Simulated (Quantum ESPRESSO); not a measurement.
Input and output of a self-consistent single point for MgSe (F-43m, 2 atoms in the cell) (Quantum ESPRESSO).

Method: PBEsol, spin-orbit coupling, PseudoDojo fully relativistic norm-conserving (PBESOL) pseudopotentials (plane waves; Quantum ESPRESSO).

```
CELL_PARAMETERS angstrom
      0.00000     2.96893     2.96893
      2.96893     0.00000     2.96893
      2.96893     2.96893     0.00000
ATOMIC_POSITIONS crystal
  Mg 0.00000 0.00000 0.00000
  Se 0.25000 0.25000 0.25000
```

Reference input (self-consistent single point, DFT, PBEsol, plane waves, PseudoDojo standard norm-conserving (PBESOL) pseudopotentials): ecutwfc = 90 Ry; occupations = smearing; smearing = fd; degauss = 0.00147 Ry; potentials = {Mg: Mg.upf, Se: Se.upf}; K_POINTS = automatic 7 7 7 0 0 0; conv_thr = 1e-10 Ry; mixing_beta = 0.3. This run's input differs from it in these lines:

```diff
@@ -16,2 +16,4 @@
    degauss = 0.00147
+   noncolin = .true.
+   lspinorb = .true.
 /
```

Its files differ too (potentials: PseudoDojo fully relativistic norm-conserving (PBESOL)).

Output, abridged:

```
     Self-consistent Calculation

     iteration #  1     ecut=    90.00 Ry     beta= 0.30

     Threshold (ethr) on eigenvalues was too large:
     Diagonalizing with lowered threshold

     total energy              =    -360.95645327 Ry
     estimated scf accuracy    <       0.08000321 Ry

     iteration #  2     ecut=    90.00 Ry     beta= 0.30

     total energy              =    -360.95561025 Ry
     estimated scf accuracy    <       0.01753418 Ry

     iteration #  3     ecut=    90.00 Ry     beta= 0.30

     total energy              =    -360.95759773 Ry
     estimated scf accuracy    <       0.00180305 Ry

   [... 5 blocks of this kind left out ...]

     iteration #  9     ecut=    90.00 Ry     beta= 0.30

     total energy              =    -360.95772319 Ry
     estimated scf accuracy    <          3.7E-09 Ry

     iteration # 10     ecut=    90.00 Ry     beta= 0.30
     End of self-consistent calculation

     the Fermi energy is     5.9678 ev

!    total energy              =    -360.95772320 Ry
     estimated scf accuracy    <          7.9E-11 Ry
     smearing contrib. (-TS)   =       0.00000000 Ry
     internal energy E=F+TS    =    -360.95772320 Ry

     convergence has been achieved in  10 iterations

     Forces acting on atoms (cartesian axes, Ry/au):

     atom    1 type  1   force =    -0.00000000   -0.00000000   -0.00000000
     atom    2 type  2   force =     0.00000000    0.00000000    0.00000000

     Total force =     0.000000     Total SCF correction =     0.000000

          total   stress  (Ry/bohr**3)                   (kbar)     P=        0.24
   0.00000162  -0.00000000   0.00000000            0.24       -0.00        0.00
  -0.00000000   0.00000162   0.00000000           -0.00        0.24        0.00
   0.00000000   0.00000000   0.00000162            0.00        0.00        0.24

   JOB DONE.
```

The run converged in 10 iterations. Against the reference run the pressure moves little (-0.01 to 0.02 GPa) and the gap on the mesh goes from 2.512 to 2.385 eV.

The starting cell comes from a database of computed structures (which also holds hypothetical and non-ambient phases and stackings), without a prior relaxation at this level.

Cost on one core of a shared machine: roughly 70 s.
